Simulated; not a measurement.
Base system: BaTiO₃ (space group Amm2, No. 38).

```
BaTiO3
1.0
    3.96407     0.00000     0.00000
    0.00000     2.85795     2.87403
    0.00000    -2.85795     2.87403
Ba Ti O
1 1 3
Direct
  0.00000   0.00499   0.00499
  0.50000   0.52050   0.52050
  0.50000   0.97681   0.49063
  0.50000   0.49063   0.97681
  0.00000   0.48697   0.48697
```

Cartesian axes are those of the cell as printed.

Level of theory: r2SCAN (plane waves to 500 eV, PAW, spin-orbit coupling left out), earlier PAW set.

Base values:

- Smallest direct gap = 3.09 eV
- Band gap = 2.66 eV

The change: uniaxial strain ε_xx = +4.23 %, all other strain components held at zero, atoms relaxed at fixed cell within the Amm2 symmetry. This keeps Ti midway between its two O neighbours along x, so a polar shift along the stretched axis, which such a strain favours, was not allowed.

What happens to the smallest direct gap?

The smallest direct gap shrinks by 0.05 eV, from 3.09 eV to 3.04 eV.

What does the calculation give for the band gap after the change?

The band gap shrinks by 0.05 eV, from 2.66 eV to 2.61 eV.

How does this affect the stress?

The stress (xx, yy, zz, yz, xz, xy; compression positive) amounts to (-10.09, -3.61, -3.36, 0.00, 0.00, 0.00) GPa.

Whether these cells are dynamically stable was not tested. All final runs are without spin polarisation. This is not the structure that BaTiO3 has at room temperature and ambient pressure.

The program is a first-principles code.
